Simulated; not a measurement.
Defect: S vacancy in CaS (Fm-3m), charge state +2. Method: PBE, PAW (plane waves to 420 eV).

64-site cell at the relaxed PBE lattice, the Γ point alone, smearing 0.01 eV, spin-restricted, no finite-size correction. Static, classical nuclei. The charge state is imposed; whether it is stable for some Fermi level was not computed. Forms of the defect that were not tried may lie lower.

Barriers: single points on a 2×2×2 k-point mesh shifted by half a step at the bands' geometries (they differ from the bands' own by up to 0.16 eV, and are uncertain by about as much).

Relaxed starting cell (atoms counted from 1):

```xyz
63
Lattice="11.4236 0.0000 0.0000 0.0000 11.4236 0.0000 0.0000 0.0000 11.4236" Properties=species:S:1:pos:R:3 pbc="T T T"
Ca    -0.2183     0.0015     0.0035
Ca    -0.0392     0.0015     5.7149
Ca    -0.0387     5.7130     0.0025
Ca    -0.0199     5.7132     5.7148
Ca     5.9217     0.0010     0.0009
Ca     5.7418     0.0015     5.7139
Ca     5.7420     5.7134     0.0029
Ca     5.7236     5.7132     5.7143
S      2.8517     0.0012     5.7146
S      2.8515     5.7133     0.0027
S      2.8518     5.7131     5.7147
S      8.5630     0.0014     0.0028
S      8.5633     0.0013     5.7144
S      8.5633     5.7132     0.0029
S      8.5635     5.7131     5.7147
Ca    -0.0094     2.8624     2.8638
Ca    -0.0078     2.8617     8.5666
Ca    -0.0095     8.5646     2.8641
Ca    -0.0084     8.5646     8.5667
Ca     5.7121     2.8614     2.8627
Ca     5.7121     2.8621     8.5655
Ca     5.7121     8.5650     2.8634
Ca     5.7120     8.5643     8.5658
S      2.8515     2.8002     2.8015
S      2.8521     2.8004     8.6276
S      2.8516     8.6260     2.8015
S      2.8518     8.6267     8.6276
S      8.5633     2.8440     2.8455
S      8.5638     2.8444     8.5838
S      8.5635     8.5822     2.8457
S      8.5637     8.5827     8.5840
Ca     2.8503     0.0018     3.0739
Ca     2.8515     0.0007     8.3557
Ca     2.8516     5.7127     2.8936
Ca     2.8514     5.7138     8.5367
Ca     8.5622     0.0013     2.8921
Ca     8.5635     0.0019     8.5366
Ca     8.5629     5.7131     2.8739
Ca     8.5636     5.7134     8.5556
S      0.0523     0.0018     2.8014
S      0.0530     0.0016     8.6276
S      0.0088     5.7134     2.8454
S      0.0091     5.7132     8.5835
S      5.6499     0.0013     2.8015
S      5.6507     0.0015     8.6274
S      5.6942     5.7132     2.8454
S      5.6946     5.7132     8.5839
Ca     2.8523     3.0721     0.0029
Ca     2.8521     2.8918     5.7150
Ca     2.8513     8.3544     0.0045
Ca     2.8518     8.5344     5.7144
Ca     8.5634     2.8908     0.0025
Ca     8.5638     2.8726     5.7149
Ca     8.5632     8.5355     0.0030
Ca     8.5636     8.5538     5.7154
S      0.0529     2.8002     0.0031
S      0.0092     2.8441     5.7149
S      0.0529     8.6267     0.0029
S      0.0092     8.5823     5.7149
S      5.6504     2.8004     0.0026
S      5.6946     2.8441     5.7143
S      5.6505     8.6263     0.0028
S      5.6947     8.5824     5.7146
```
Cell charge +2.

End state 1 differs by these moves (Å; atoms that move under 0.08 Å are left out):

```json
[
 {"atom": "1", "element": "Ca", "Δx": "0.21", "Δy": "0.00", "Δz": "0.00"},
 {"atom": "5", "element": "Ca", "Δx": "-0.21", "Δy": "0.00", "Δz": "0.00"},
 {"atom": "9", "element": "S", "Δx": "0.00", "Δy": "-0.06", "Δz": "0.05"},
 {"atom": "10", "element": "S", "Δx": "0.00", "Δy": "0.05", "Δz": "-0.06"},
 {"atom": "19", "element": "Ca", "Δx": "-0.21", "Δy": "0.00", "Δz": "0.00"},
 {"atom": "23", "element": "Ca", "Δx": "0.21", "Δy": "0.00", "Δz": "0.00"},
 {"atom": "25", "element": "S", "Δx": "0.00", "Δy": "0.05", "Δz": "-0.06"},
 {"atom": "26", "element": "S", "Δx": "0.00", "Δy": "-0.06", "Δz": "0.05"},
 {"atom": "27", "element": "S", "Δx": "0.00", "Δy": "2.74", "Δz": "2.74"},
 {"atom": "32", "element": "Ca", "Δx": "0.00", "Δy": "0.03", "Δz": "-0.22"},
 {"atom": "33", "element": "Ca", "Δx": "0.00", "Δy": "0.21", "Δz": "0.21"},
 {"atom": "35", "element": "Ca", "Δx": "0.00", "Δy": "-0.22", "Δz": "0.03"},
 {"atom": "41", "element": "S", "Δx": "0.00", "Δy": "-0.06", "Δz": "-0.06"},
 {"atom": "45", "element": "S", "Δx": "0.00", "Δy": "-0.06", "Δz": "-0.06"},
 {"atom": "48", "element": "Ca", "Δx": "0.00", "Δy": "-0.22", "Δz": "0.03"},
 {"atom": "50", "element": "Ca", "Δx": "0.00", "Δy": "0.21", "Δz": "0.21"},
 {"atom": "51", "element": "Ca", "Δx": "0.00", "Δy": "0.03", "Δz": "-0.22"},
 {"atom": "58", "element": "S", "Δx": "0.00", "Δy": "-0.06", "Δz": "-0.06"},
 {"atom": "62", "element": "S", "Δx": "0.00", "Δy": "-0.06", "Δz": "-0.06"}
]
```

Q: Predict the forward and backward barriers to end state 1 from PBE, PAW.

A: forward 1.86 eV, backward 1.86 eV; at the saddle point atom 27 has neighbours 2 Ca at 2.51 Å. The saddle point's order was not checked, and it lies on a symmetry element of the cell, where a band can be held.
